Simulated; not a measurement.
## Fault energy of cubic AlAs on sliding a {111} shuffle plane along <110>

Cell of 6 layers at fixed height, atoms free along the normal alone. Materials are held in the type named, stable or not.

These are PBE (plane waves to 420 eV, PAW) values and carry that method's errors. No spin–orbit coupling; PBE gaps are too small against experiment.

```
slide (a/2<110>)  γ (mJ/m²)
----------------  ---------
0.1                      68
0.2                     270
0.3                     584
0.4                     924
```
